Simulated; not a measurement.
Element substitutions in MgS

Take MgS in the rock salt structure (space group Fm-3m, No. 225; a = 5.182 Å) as the base.

Each row replaces one element on all its sites; cell and atoms are relaxed.

Levels (PAW): PBEsol (420 eV, spin-orbit coupling left out); r2SCAN (500 eV, no spin-orbit coupling).

Band gaps by level, all at the geometries relaxed with PBEsol:

| case | PBEsol | r2SCAN |
|---|---|---|
| base | 2.73 eV | 3.49 eV |
| S → Se | 1.78 eV | 2.50 eV |
| S → Cl | zero | zero |
| S → Mo | zero | zero |

Single points use the geometry relaxed with PBEsol. Whether these cells are dynamically stable was not tested. As relaxed here, MgCl and MgMo are hypothetical phases, not in the database extracts checked. The final runs are not spin-polarised. An odd electron count without spin: MgCl. MgMo has a high density of states at the Fermi level and may be magnetic at this level.
